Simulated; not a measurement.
A 16-atom cell of Cd(Se,Te) started in the zinc blende structure, site fractions Se 0.750, Te 0.250, short-range order -0.11 in the first shell of the mixed sites (0 is random, a negative value favours unlike neighbours), space group Amm2 at the end, an ordered arrangement that its symmetry holds. The mixed sublattice has 8 sites.

The mixing enthalpy is taken against the end members in the zinc blende type (which need not be the stable form of CdSe), relaxed in the same cell and mesh.

Calculation: PBE (plane waves to 420 eV, PAW). Spin–orbit coupling is left out; with elements this heavy it can move edges by tenths of an eV. Its k-point mesh 4×4×4, Fermi–Dirac width 0.01 eV.

| cell | energy at zero smearing (eV) | PBE gap (eV) |
|---|---|---|
| CdSe | -109798.369 | 0.495 |
| CdTe | -121882.709 | 0.583 |
| Cd4Se3Te | -112819.251 | 0.237 |

### Question
Work out the mixing enthalpy per mixed site and the interaction parameter Ω of a regular solution, and the gap bowing b.

### Answer
With x = 2/8 of the second end member, ΔH = [-112819.251 − 6/8 × (-109798.369) − 2/8 × (-121882.709)] / 8 = 25 meV against the separate end members. Ω = ΔH / x(1 − x) = 136 meV. b = [0.750 × 0.495 + 0.250 × 0.583 − 0.237] / x(1 − x) = 1.5 eV, from this one cell.
